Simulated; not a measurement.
## Ag under a change: Ag vacancy, symmetric start

Take an 8-atom supercell of Ag in the fcc (Cu type) structure (space group Fm-3m, No. 225; a = 4.149 Å) at its relaxed geometry as the base.

Perturbation: a neutral Ag vacancy, symmetric start, atoms relaxed at fixed cell.

The values are results of an electronic-structure code, PBE, PAW, cutoff 420 eV, spin-orbit coupling left out, earlier PAW set, not measurements. Γ-centred 7×7×7 mesh, Fermi–Dirac width 0.05 eV.

```json
{
  "pressure": "-2.8 GPa (base 0.0 GPa)",
  "largest_displacement_of_a_host_atom_from_its_site_in_the_perfect_cell": "0.00 Å",
  "mean_distance_from_the_defect_site_to_its_nearest_host_atoms": "2.93 Å (base 2.93 Å)"
}
```

Cost of the whole job for the changed cell (relaxation, final SCF and bands): very roughly 26 core-seconds.

In so small a cell the defect repeats every few ångströms: this is an ordered compound, not a dilute defect. Every remaining atom lies midway between two vacancies, where symmetry makes its force zero, so no atom could move: the zero displacement comes from the small cell and doesn't show that the neighbours of a lone vacancy stay put. The symmetric structure may also be a saddle. The defect cell is not spin-polarised.
